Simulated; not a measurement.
Here is the system:

```
MgO
1.0
    0.00740     2.11366     2.10303
    2.11366     0.00740     2.10303
    2.12106     2.12106     0.00000
Mg O
1 1
Direct
  0.00000   0.00000   0.00000
  0.50000   0.50000   0.50000
```

The numbers are results of PBEsol, rigid bands (plane waves, PAW, scalar-relativistic), not measurements. Condition of this run: uniaxial stress along [110] of -2 GPa (compression positive) (the target of the relaxation). Geometry: cell and atoms relaxed with PBEsol, then loaded as said.

**Question.** What conductivity effective mass do dilute electrons have at 300 K?

**Answer.** 0.35 mₑ.

**Question.** Predict the hole conductivity mass (n e² τ/σ) at 300 K, by direction if it differs.

**Answer.** 2.1 (x), 2.1 (y), 2.3 (z) mₑ along the cube axes. x and y aren't principal axes under this stress: in the xy plane, holes are much heavier along [110], the stress axis, than along [1-10].

**Question.** And the band gap?

**Answer.** 4.55 eV at this level; semilocal functionals usually fall short of the measured gap.

Rigid bands, one relaxation time for all states, no polarons. Spin-orbit coupling is left out.
